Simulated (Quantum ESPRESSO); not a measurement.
**Convergence series on AgAu₃ (I4/mmm, 4 atoms in the cell)**

```yaml
crystal:
  lattice:
    - [-2.05248, 2.05248, 4.15440]
    - [2.05248, -2.05248, 4.15440]
    - [2.05248, 2.05248, -4.15440]
  atoms:
    - { symbol: Ag, position: [0.00000, 0.00000, 0.00000] }
    - { symbol: Au, position: [0.75000, 0.25000, 0.50000] }
    - { symbol: Au, position: [0.25000, 0.75000, 0.50000] }
    - { symbol: Au, position: [0.50000, 0.50000, 0.00000] }
```

Level of theory: PBEsol, GBRV 1.5 ultrasoft (PBESOL) pseudopotentials (plane waves; Quantum ESPRESSO).

The starting cell comes from a database of computed structures (which also holds hypothetical and non-ambient phases and stackings), without a prior relaxation at this level. In the base run, with a pressure of about -6 GPa the cell is away from its equilibrium volume at this level.

Held fixed: occupations = smearing; smearing = fermi-dirac; degauss = 0.0073499 Ry; potentials = {Ag: ag_pbesol_v1.4.uspp.F.UPF, Au: au_pbesol_v1.uspp.F.UPF}; K_POINTS = automatic 9 9 9 0 0 0; conv_thr = 1e-10 Ry. Moved along with it: ecutrho.

ΔF is the free energy per atom less that of the last row (80 Ry).

```json
[
 {"ecutwfc": "16 Ry", "ΔF (meV/atom)": "16542.5", "pressure (GPa)": "-601.01", "plane waves": "519", "iterations": "13"},
 {"ecutwfc": "20 Ry", "ΔF (meV/atom)": "3536.0", "pressure (GPa)": "-178.83", "plane waves": "736", "iterations": "11"},
 {"ecutwfc": "24 Ry", "ΔF (meV/atom)": "654.8", "pressure (GPa)": "-48.08", "plane waves": "953", "iterations": "11"},
 {"ecutwfc": "28 Ry", "ΔF (meV/atom)": "111.3", "pressure (GPa)": "-12.98", "plane waves": "1214", "iterations": "10"},
 {"ecutwfc": "32 Ry", "ΔF (meV/atom)": "44.0", "pressure (GPa)": "-5.93", "plane waves": "1462", "iterations": "10"},
 {"ecutwfc": "36 Ry", "ΔF (meV/atom)": "40.9", "pressure (GPa)": "-5.52", "plane waves": "1751", "iterations": "10"},
 {"ecutwfc": "40 Ry", "ΔF (meV/atom)": "35.3", "pressure (GPa)": "-5.86", "plane waves": "2039", "iterations": "11"},
 {"ecutwfc": "46 Ry", "ΔF (meV/atom)": "25.3", "pressure (GPa)": "-5.67", "plane waves": "2509", "iterations": "11"},
 {"ecutwfc": "52 Ry", "ΔF (meV/atom)": "22.9", "pressure (GPa)": "-5.41", "plane waves": "3011", "iterations": "11"},
 {"ecutwfc": "60 Ry", "ΔF (meV/atom)": "19.5", "pressure (GPa)": "-5.74", "plane waves": "3748", "iterations": "11"},
 {"ecutwfc": "70 Ry", "ΔF (meV/atom)": "6.7", "pressure (GPa)": "-5.88", "plane waves": "4701", "iterations": "11"},
 {"ecutwfc": "80 Ry", "ΔF (meV/atom)": "0.00", "pressure (GPa)": "-5.49", "plane waves": "5738", "iterations": "11"}
]
```

Energy within 10 meV/atom of the last row: from ecutwfc = 70 Ry on; the one before it is off by 19 meV/atom. Only the last setting checks this, so the series should go further.

Pressure within 0.5 GPa of the last row: from ecutwfc = 32 Ry on; the one before it is off by 7.5 GPa. From there on it scatters between -5.41 and -5.93 GPa without settling on a value more closely.
